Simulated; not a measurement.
A periodic model of amorphous Zr22O42 on rock-salt TiN (111): Atoms 1 to 84 are the crystal's; the lateral cell is the crystal's, and c was relaxed. No test for moments was run.

```
CELL_PARAMETERS angstrom
      9.00904     0.00000     0.00000
      0.00000    10.40274     0.00000
      0.00000     0.00000    19.42072
ATOMIC_POSITIONS crystal
  N  0.16886 0.07920 0.02624
  N  0.99727 0.32111 0.02723
  N  0.14277 0.56058 0.01600
  N  0.00132 0.82954 0.02385
  N  0.50037 0.08195 0.01696
  N  0.32997 0.33386 0.02308
  N  0.50584 0.58367 0.02131
  N  0.34164 0.83207 0.01683
  N  0.83956 0.08708 0.02066
  N  0.67000 0.32973 0.02390
  N  0.83093 0.58367 0.02249
  N  0.66714 0.83058 0.02453
  N  0.99770 0.99732 0.14415
  N  0.16797 0.24313 0.14328
  N  0.00233 0.49867 0.14177
  N  0.16063 0.74973 0.14514
  N  0.33611 0.99405 0.14052
  N  0.50014 0.24490 0.14135
  N  0.33286 0.49117 0.14430
  N  0.50776 0.75321 0.14538
  N  0.66927 0.00279 0.14165
  N  0.83314 0.24859 0.14339
  N  0.66567 0.49936 0.14107
  N  0.83388 0.75117 0.14388
  N  0.16683 0.41294 0.26360
  N  0.00363 0.16543 0.26547
  N  0.16754 0.91396 0.26467
  N  0.99797 0.66419 0.26643
  N  0.49490 0.41176 0.26092
  N  0.33283 0.16289 0.26499
  N  0.50007 0.91608 0.26304
  N  0.33387 0.66309 0.26268
  N  0.84003 0.41336 0.26086
  N  0.66601 0.16847 0.26395
  N  0.83461 0.92041 0.26596
  N  0.67048 0.67228 0.26163
  N  0.16905 0.07612 0.38482
  N  0.99949 0.33258 0.38173
  N  0.16754 0.57797 0.38346
  N  0.00422 0.83311 0.38381
  N  0.49927 0.08302 0.37903
  N  0.33691 0.33296 0.38417
  N  0.49715 0.59250 0.38197
  N  0.33595 0.82729 0.38379
  N  0.83020 0.09004 0.38293
  N  0.67197 0.32245 0.38861
  N  0.85289 0.58355 0.39614
  N  0.66587 0.83031 0.38194
  Ti 0.00927 0.15877 0.07453
  Ti 0.16886 0.41751 0.07116
  Ti 0.00804 0.65938 0.06444
  Ti 0.17783 0.90273 0.06227
  Ti 0.33259 0.16598 0.06536
  Ti 0.49545 0.42453 0.06386
  Ti 0.43994 0.70092 0.94637
  Ti 0.49636 0.90744 0.06615
  Ti 0.66684 0.16647 0.06610
  Ti 0.83153 0.41614 0.06726
  Ti 0.66370 0.66555 0.06909
  Ti 0.83783 0.91321 0.06470
  Ti 0.16678 0.07772 0.20563
  Ti 0.00180 0.33318 0.20119
  Ti 0.17201 0.58216 0.19866
  Ti 0.99904 0.83251 0.20292
  Ti 0.50217 0.08202 0.20012
  Ti 0.33360 0.32848 0.20292
  Ti 0.49877 0.57970 0.20095
  Ti 0.33603 0.82680 0.19735
  Ti 0.83160 0.08373 0.20277
  Ti 0.66652 0.33788 0.20407
  Ti 0.83033 0.58613 0.20692
  Ti 0.66883 0.83307 0.20295
  Ti 0.99514 0.99656 0.33945
  Ti 0.16609 0.24592 0.33925
  Ti 0.99773 0.49652 0.33265
  Ti 0.16511 0.74670 0.33733
  Ti 0.33905 0.99413 0.33569
  Ti 0.50470 0.24775 0.33444
  Ti 0.34370 0.50150 0.33584
  Ti 0.50803 0.74676 0.33135
  Ti 0.66786 0.99768 0.33938
  Ti 0.83482 0.25318 0.32994
  Ti 0.67974 0.48055 0.43442
  Ti 0.83251 0.74138 0.34499
  Zr 0.58997 0.26009 0.62714
  Zr 0.11943 0.71716 0.62296
  Zr 0.89801 0.21620 0.92781
  Zr 0.36863 0.04438 0.73312
  Zr 0.60580 0.78547 0.80375
  Zr 0.18253 0.00252 0.49551
  Zr 0.50970 0.60723 0.67037
  Zr 0.77191 0.10591 0.78643
  Zr 0.13454 0.46396 0.91431
  Zr 0.40645 0.69815 0.48250
  Zr 0.02786 0.53313 0.49017
  Zr 0.49853 0.05467 0.90317
  Zr 0.17764 0.32744 0.63728
  Zr 0.91940 0.03091 0.61369
  Zr 0.52766 0.89454 0.60739
  Zr 0.02444 0.88958 0.79661
  Zr 0.37875 0.32469 0.49756
  Zr 0.82398 0.59744 0.88679
  Zr 0.80014 0.21613 0.48836
  Zr 0.82716 0.40738 0.72774
  Zr 0.15358 0.22781 0.80455
  Zr 0.22436 0.63406 0.78522
  O  0.92399 0.26675 0.79218
  O  0.39891 0.35991 0.60210
  O  0.31393 0.60157 0.90035
  O  0.20024 0.43158 0.81293
  O  0.51394 0.49587 0.49321
  O  0.68219 0.24337 0.72658
  O  0.62216 0.77222 0.69375
  O  0.80089 0.21096 0.59499
  O  0.29848 0.24503 0.72009
  O  0.21340 0.81376 0.82500
  O  0.35006 0.88272 0.67905
  O  0.14938 0.04198 0.75832
  O  0.07653 0.16746 0.63494
  O  0.94652 0.05632 0.85904
  O  0.76898 0.54129 0.79168
  O  0.34831 0.12933 0.84432
  O  0.65214 0.45547 0.66045
  O  0.51461 0.69818 0.57532
  O  0.82016 0.79948 0.83177
  O  0.15570 0.39221 0.52809
  O  0.45281 0.64003 0.77310
  O  0.57303 0.99186 0.78827
  O  0.72735 0.95207 0.57933
  O  0.49773 0.08725 0.64717
  O  0.95964 0.62612 0.57221
  O  0.21556 0.65450 0.52075
  O  0.05473 0.73751 0.72210
  O  0.87461 0.98859 0.71863
  O  0.82807 0.41272 0.49732
  O  0.68626 0.16000 0.88573
  O  0.89279 0.41646 0.91020
  O  0.03997 0.61902 0.86425
  O  0.57857 0.23063 0.51689
  O  0.08447 0.89836 0.58215
  O  0.02066 0.43380 0.68192
  O  0.97237 0.08701 0.50724
  O  0.38137 0.88959 0.52045
  O  0.48533 0.86466 0.89148
  O  0.61122 0.65758 0.89318
  O  0.28643 0.15200 0.52026
  O  0.27776 0.59593 0.67006
  O  0.11786 0.26173 0.90659
```

The numbers are results of PBE, scalar-relativistic without spin-orbit coupling (plane waves to 420 eV, PAW), not measurements.

The film was packed at random, melted and quenched on the CHGNet potential while the crystal's atoms were held, annealed with the faces free, and all was then relaxed with DFT. O and N atoms were pushed apart under 1.9 Å during the dynamics, to hinder bonds among them. The hot cell started wider than the set density and was brought back towards it in steps. It is the lowest in DFT energy of 8 quenches. It is a model cell: composition and starting density were chosen by hand. No dispersion term was used.

Cut-offs for bonds: N-N 1.70 Å, N-Ti 2.60 Å, N-Zr 2.71 Å, N-O 1.64 Å, Ti-Ti 3.12 Å, Ti-Zr 3.27 Å, Ti-O 2.49 Å, Zr-Zr 3.41 Å, Zr-O 2.54 Å, O-O 1.58 Å. Two cations that share two anions don't count as bonded, nor two that share one unless they lie closer than Ti-Ti 3.04 Å, Ti-Zr 3.18 Å, Zr-Zr 3.32 Å.

Question: Which bonds join crystal and film, and how many per nm² of interface (two interfaces a cell)?

Answer: N-Zr: 13 (6.9 per nm²), Ti-O: 5 (2.7 per nm²), Ti-Zr: 1 (0.5 per nm²).

Question: Give the coordination and bond lengths of the film's atoms.

Answer: 
```
Item                                                                                                           Result
---------------------------------  ----------------------------------------------------------------------------------
Mean coordination of Zr by anions  5.77 (6 with 5, 15 with 6, 1 with 7); 1 close contacts or bonds to cations besides
Mean coordination of O                                                           2.83 (8 with 2, 33 with 3, 1 with 4)
Mean Zr-O bond                                                                  2.115 Å (spread 0.102 Å, 114 counted)
Bond angle at Zr                                                                            mean 103.5°, spread 28.2°
Bond angle at O                                                                             mean 116.7°, spread 19.7°
```
